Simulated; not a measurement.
Consider interstitial H in rutile GeO2, charge state +1. The step: H moves alone to another site (a rearrangement that moves the defect's centre by under 1 Å); the atom moves 0.92 Å along (0.07, 0.19, 0.00) of the unit cell; the moving atom starts with neighbours O at 1.00, O at 1.97, 2 O at 2.17 Å and ends with O at 1.00, O at 1.97, 2 O at 2.17 Å. A PBE band (plane-wave PAW, one k-point at (0.250, 0.250, 0.250), 72 host sites, 22 SCF runs with any check of the saddle's order, static, no finite-size correction) gives a forward barrier of 0.34 eV. The saddle point's order was not checked, and it lies on a symmetry element of the cell, where a band can be held. The charge state is imposed; whether it is stable for some Fermi level was not computed. Sites that were not tried may lie lower.

Single points at the band's start and saddle point can refine it. Rough cost of one point, in units of the band's mean SCF on the same machine:

| Level | Cost of one point |
|---|---|
| PBE, a 2×2×2 k-point mesh shifted by half a step | about 4 |
| r2SCAN at 500 eV, one k-point at (0.250, 0.250, 0.250) | about 2 |

Task: Which of these move the barrier by more than 0.1 eV, and how far does each move it?

Result: PBE, a 2×2×2 k-point mesh shifted by half a step: 0.00 eV; r2SCAN at 500 eV, one k-point at (0.250, 0.250, 0.250): +0.13 eV. Each functional is compared with PBE at the same k-points.

The program is a quantum-chemistry and plane-wave code.
